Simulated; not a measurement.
## Stackings of ZnO-ML on TaS2

Shifts are of the upper layer in fractions of its own cell; each row is held in its registry by symmetry or ends near it. The vacuum step is the top level less the bottom one. Sheets (TaS2 trigonal-prismatic (1H); the planes next to the gap being S below and O/Zn above; ZnO-ML a predicted or substrate-bound sheet, here free; layers strained to one cell).

Calculation: PBE+D3(BJ) (plane waves to 420 eV, PAW). Scalar-relativistic, without spin–orbit coupling; the runs are not spin-polarised. A dipole correction is on.

```json
[
 {"registry and contact": "antiparallel, no shift; facing Zn atop S", "space group": "P3m1", "spacing (Å)": "?", "energy over the lowest (meV/Å²)": "?", "vacuum step (eV)": "+0.01"},
 {"registry and contact": "parallel, no shift; facing O atop S", "space group": "P3m1", "spacing (Å)": "3.27", "energy over the lowest (meV/Å²)": "13.2", "vacuum step (eV)": "-0.43"},
 {"registry and contact": "parallel, shifted by (1/3,2/3); facing Zn atop S", "space group": "P3m1", "spacing (Å)": "2.74", "energy over the lowest (meV/Å²)": "0.0", "vacuum step (eV)": "-0.02"},
 {"registry and contact": "parallel, shifted by (2/3,1/3); facing atoms over hollows or bridges", "space group": "P3m1", "spacing (Å)": "2.88", "energy over the lowest (meV/Å²)": "6.5", "vacuum step (eV)": "-0.30"}
]
```

### Question
Some entries are withheld; supply them.

### Answer

- antiparallel, no shift; facing Zn atop S, energy over the lowest (meV/Å²): 1.6
- antiparallel, no shift; facing Zn atop S, spacing (Å): 2.79
